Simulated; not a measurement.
## Evanescent states of MoS2 (R3m, 3 atoms a cell, 17.2 Å³ an atom, 3 GPa at this level) along the normal of (100)

Method: r2SCAN (plane waves, PAW).

The gap is the functional's own, uncorrected, and κ follows it; spin-orbit coupling is left out. Mid-gap means the computed energy nearest the middle.

Energies count from the valence-band top; κ is the least over a 10×2 mesh across the current.

```
E (eV)  κ (1/Å)  where
------  -------  -----
0.03      0.067  off Γ
0.09      0.117  off Γ
0.15      0.151  off Γ
0.21        ___  off Γ
0.27        ___  off Γ
0.33        ___  off Γ
0.39        ___  off Γ
0.45        ___  off Γ
0.51        ___  off Γ
0.57        ___  off Γ
0.63        ___  off Γ
0.69      0.166  off Γ
0.75      0.139  off Γ
0.81      0.101  off Γ
```

### Question
Fill in the missing entries.

### Answer

- 0.21, κ (1/Å): 0.178
- 0.27, κ (1/Å): 0.202
- 0.33, κ (1/Å): 0.208
- 0.39, κ (1/Å): 0.205
- 0.45, κ (1/Å): 0.200
- 0.51, κ (1/Å): 0.195
- 0.57, κ (1/Å): 0.189
- 0.63, κ (1/Å): 0.181
